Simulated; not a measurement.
AlP under load (space group I-4m2), PBE with spin-orbit coupling, rigid bands. Condition of this run: biaxial stress in (001) of 1.4 GPa (compression positive) (the target of the relaxation). Band gap 1.48 eV, N_c = 1.19e19 cm⁻³ and N_v = 3.00e19 cm⁻³ at 300 K, conductivity masses along x (a = (0.00, 2.71, 2.77) Å; b = (2.71, 0.00, 2.77) Å; c = (2.71, 2.71, 0.00) Å) of 0.397 mₑ (electrons) and 0.568 mₑ (holes). Take k_BT = 0.02585 eV.

Task: What built-in voltage has an abrupt junction with N_A = 1e17 and N_D = 1e18 cm⁻³, all dopants ionised?

Result: V_bi = E_g/e − (k_BT/e) ln(N_c N_v/(N_A N_D)) = 1.48 − 0.02585 × 8.18 = 1.27 V, for the computed gap.

Task: Find the intrinsic carrier density and the intrinsic Fermi level.

Result: n_i = √(N_c N_v) exp(−E_g/2k_BT) = 1.89e19 × exp(−28.62) = 7.0e6 cm⁻³. The level lies (k_BT/2) ln(N_v/N_c) = 12 meV from mid-gap (positive towards the conduction band). Each 0.1 eV added to the gap lowers n_i by a factor of 6.9.

Task: What thermal injection velocity √(2k_BT/πm) limits a ballistic channel along the direction named?

Result: 8.54e6 cm/s for electrons and 7.14e6 cm/s for holes, a ratio of √(m_h/m_e) = 1.20, for dilute carriers.

Rigid bands with the computed gap; masses take one relaxation time for all states. Geometry: cell and atoms relaxed with PBEsol.
